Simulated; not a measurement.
**KTaO3: response to strain**

Base system: KTaO3 in the cubic perovskite structure (space group Pm-3m, No. 221; a = 3.9853 Å). Axes: x, y, z lie along the cube axes.

Strains are applied to the cell, and the out-of-plane vector relaxes. Symmetry (P4/mmm under strain) holds all atoms at their centrosymmetric sites, so the polar off-centring that tensile strain can favour in KTaO3 is excluded.

All numbers come from PBEsol (PAW, no SOC).

| case | out-of-plane strain | band gap | smallest direct gap |
|---|---|---|---|
| base | – | 2.14 eV | 2.75 eV |
| biaxial strain +0.60 %, plane normal [001], relaxed out of plane | ? | 2.10 eV | 2.72 eV |
| biaxial strain +1.20 %, plane normal [001], relaxed out of plane | -0.40 % | ? | 2.69 eV |
| biaxial strain +1.80 %, plane normal [001], relaxed out of plane | -0.59 % | 2.03 eV | 2.65 eV |
| biaxial strain +2.40 %, plane normal [001], relaxed out of plane | ? | 1.99 eV | ? |
| biaxial strain +3.00 %, plane normal [001], relaxed out of plane | -0.95 % | 1.96 eV | 2.59 eV |

Some entries are withheld; estimate them.


- biaxial strain +0.60 %, plane normal [001], relaxed out of plane, out-of-plane strain: -0.20 %
- biaxial strain +1.20 %, plane normal [001], relaxed out of plane, band gap: 2.06 eV
- biaxial strain +2.40 %, plane normal [001], relaxed out of plane, out-of-plane strain: -0.77 %
- biaxial strain +2.40 %, plane normal [001], relaxed out of plane, smallest direct gap: 2.62 eV

With Ta present, leaving out spin-orbit coupling can change the band edges. Whether these cells are dynamically stable was not tested.
